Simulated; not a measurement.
A short convergence ladder for GeTe (R3m, 2 atoms in the cell)

```yaml
crystal:
  lattice:
    - [2.10078, 1.21288, 3.69006]
    - [-2.10078, 1.21288, 3.69006]
    - [0.00000, -2.42577, 3.69006]
  atoms:
    - { symbol: Ge, position: [0.99675, 0.99675, 0.99675] }
    - { symbol: Te, position: [0.52878, 0.52878, 0.52878] }
```

Base method: PBE, PAW files (plane waves).

Base settings: basis.ecutwfc = 30.9 Ry; kpoints.mp_grid.grid = 7 7 7; hamiltonian.xc = pbe; hamiltonian.pseudopotentials = {kind: paw} (the program's default PAW files); scf.occupations.method = fixed.

**The width of Fermi-Dirac smearing**

In this ladder: scf.occupations.method = fermi_dirac.

The mesh stays at the base's, so the ladder's end is converged at best in this setting alone.

Only quantities that move along the ladder and can be compared are tabulated.

| scf.occupations.width | free energy less the last step's (meV/atom) | pressure (GPa) | largest difference of a force vector from the last step's (eV/Å) |
|---|---|---|---|
| 0.0735 Ry | -686.57 | 3.33 | 0.518 |
| 0.0367 Ry | -101.29 | 0.33 | 0.202 |
| 0.0147 Ry | -3.75 | 0.00 | 0.022 |
| 0.0073 Ry | -0.14 | 0.04 | 0.001 |
| 0.0015 Ry | 0.00 | 0.04 | 0.000 |

Widest scf.occupations.width that holds the free energy within 5 meV/atom of the last step, with all finer ones: 0.0147 Ry; the step before is off by 100 meV/atom.

Widest scf.occupations.width that holds the forces within 0.02 eV/Å of the last step, with all finer ones: 0.0073 Ry; the step before is off by 0.022 eV/Å.

Widest scf.occupations.width that holds the pressure within 0.1 GPa of the last step, with all finer ones: 0.0147 Ry; the step before is off by 0.28 GPa.

On the base run: the starting cell comes from a database of computed structures (which also holds hypothetical and non-ambient phases and stackings), without a prior relaxation at this level. Its lattice was rescaled by up to half a per cent. One atom was moved a little off its site on purpose. The program's pressure includes its estimate of the finite-basis (Pulay) stress.

Keys are those of the program.
